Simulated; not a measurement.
Consider Lu in the hcp (Mg type) structure (space group P6_3/mmc, No. 194; a = 3.5062 Å, c = 5.4820 Å; relaxed with 0.1 eV smearing). Axes: x lies along a and z along c of the hexagonal cell.

Calculations: PBE, no SOC.

Perturbation: uniaxial strain ε_xx = +3.00 %, all other strain components held at zero; the atoms relax in the strained cell.

Problem. Predict the stress tensor and what it implies for the stiffness.

Solution. Stress of the strained cell less that of the base (GPa, compression positive):
```
   -2.4     0.0     0.0
    0.0    -0.8     0.0
    0.0     0.0    -0.6
```

Then −Δσ_ii/ε with ε = 0.0300 gives secant stiffness values (nonlinear terms included at this strain): C11 ≈ 82 GPa, C12 ≈ 27 GPa and C13 ≈ 20 GPa.

As a check, the harmonic strain energy −½ V₀ Δσ:ε is 6.7 meV/atom; the computed energy rise is 6.9 meV/atom.

Stability against distortions was not tested.
